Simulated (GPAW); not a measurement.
Several settings converged on V (Im-3m, 1 atom in the cell)

```
V
1.0
   -1.50743     1.50743     1.50743
    1.50743    -1.50743     1.50743
    1.50743     1.50743    -1.50743
V
1
Direct
  0.00000   0.00000   0.00000
```

Base method: PBE, GPAW PAW datasets PBE (gpaw-data 1.0.1) (plane waves; GPAW).

Base settings: mode = pw; ecut = 800 eV; xc = PBE; kpts = 5 5 5; mesh shift (steps) = 0 0 0; occupations.name = methfessel-paxton; occupations.width = 0.1 eV; occupations.order = 0; nbands = -7; symmetry.symmorphic = false.

The count of work is k-points × plane waves × bands × iterations; it is no time. 

**The cutoff for other potential files**

In this ladder: setups = {V: 5}.

The second cell is the first with its lattice scaled by 0.98.

The mesh stays at the base's, so the ladder's end is converged at best in this setting alone.

Only quantities that move along the ladder and can be compared are tabulated.

```tsv
ecut	free energy less the last step's (meV/atom)	energy of the compressed cell less the first (meV/atom)	pressure (GPa)	count of work / last
360 eV	181.52	50.97	-1.38	0.14
440 eV	52.38	45.72	-0.59	0.19
560 eV	14.74	44.55	2.23	0.21
680 eV	11.11	44.25	1.88	0.28
800 eV	3.91	44.13	1.94	0.35
960 eV	0.29	44.22	2.21	0.48
1200 eV	0.04	44.20	2.23	0.65
1600 eV	0.00	44.21	2.23	1.0
```

Coarsest ecut that holds the energy of the compressed cell less the first within 2 meV/atom of the last step, with all finer ones: 440 eV, at 0.19 of the last step's count of work; the step before is off by 6.8 meV/atom.

Coarsest ecut that holds the free energy within 2 meV/atom of the last step, with all finer ones: 960 eV; the step before is off by 3.9 meV/atom.

Coarsest ecut that holds the pressure within 1 GPa of the last step, with all finer ones: 560 eV, at 0.21 of the last step's count of work; the step before is off by 2.8 GPa.

The energy difference between the two cells stays within 1 meV/atom of the last step's from 560 eV on, the total only from 960 eV on: much of the error is common to both cells and cancels.

At the lowest cutoff the pressure lies 3.6 GPa under the last step's, the usual sign of Pulay stress in an incomplete plane-wave basis.

**The relaxed cell against the cutoff**

In this ladder: convergence.density = 1e-05 e/electron; optimizer = BFGS; fmax = 0.03 eV/Å.

The mesh stays at the base's, so the ladder's end is converged at best in this setting alone.

Only quantities that move along the ladder and can be compared are tabulated.

```csv
ecut,final volume (Å³/atom),relaxation steps
400 eV,13.646,1
480 eV,13.701,0
560 eV,13.701,0
680 eV,13.701,0
800 eV,13.701,0
960 eV,13.701,0
1200 eV,13.701,0
1600 eV,13.701,0
```

From 480 eV on the relaxation takes no step, since the starting cell already meets the threshold fmax. The 13.701 Å³/atom is thus the starting volume, and its constancy doesn't show that the equilibrium volume is converged with the cutoff.

Only at the lowest cutoff does the cell move, to a volume 0.4 % smaller than the starting one.

On the base run: the starting cell has typed, rounded lattice constants, without a prior relaxation at this level. Its lattice was rescaled by up to half a per cent. Spin polarisation is off. Without a gap this mesh is coarse (it stands for a supercell whose shortest vector is 13 Å).
